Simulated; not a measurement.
**A computed series for LiOsO3: response to strain and stress**

Take LiOsO3 (space group R3c, No. 161) as the base.

```xyz
10
Lattice="2.5148 1.4519 4.4063 -2.5148 1.4519 4.4063 0.0000 -2.9039 4.4063" Properties=species:S:1:pos:R:3 pbc="T T T"
Li     0.0000     0.0000     9.4518
Li     0.0000     0.0000     2.8423
Os     0.0000     0.0000     6.6098
Os     0.0000     0.0000     0.0002
O      0.6538    -1.4662     5.5394
O      0.9429     1.2993     5.5394
O     -1.5967     0.1669     5.5394
O     -0.9181    -1.2850     7.7426
O      1.5719    -0.1526     7.7426
O     -0.6538     1.4376     7.7426
```

Cartesian axes are those of the cell as printed.

Atoms relax in every strained cell; under biaxial strain the out-of-plane vector relaxes, under stress the whole cell.

The values are results of PBEsol (PAW; 420 eV plane waves; no SOC), not measurements.

Notes on the quantities. energy relative to the base: free energy F.

```tsv
variant	largest internal atomic displacement	energy relative to the base	pressure	volume per atom
base	–	0 meV/atom	0.0 GPa	9.65 Å³
isotropic strain −1.41 %	0.046 Å	+9.6 meV/atom	7.9 GPa	9.25 Å³
isotropic strain −1.29 %	0.043 Å	+8.0 meV/atom	7.2 GPa	9.28 Å³
uniaxial strain ε_xx = +3.35 %	0.069 Å	+9.5 meV/atom	-5.2 GPa	9.98 Å³
tensor shear ε_yz = −2.39 %	___	___	0.1 GPa	9.65 Å³
```

**Question.** Some entries are withheld; estimate them.

**Answer.** 
- tensor shear ε_yz = −2.39 %, largest internal atomic displacement: 0.062 Å
- tensor shear ε_yz = −2.39 %, energy relative to the base: +8.6 meV/atom

Without a gap, the k-mesh and 0.05 eV smearing of these runs leave anisotropic stresses uncertain by several tenths of a GPa, and small strain energies with them. Relaxations can't break the symmetry they start with, and stability was not tested. Starting moments died away for the base; a magnetic solution may still exist. No Hubbard U is applied, and the spin state is the run's own (LiOsO3 without spin polarisation); the real material is a polar metal in which no long-range magnetic order has been found.
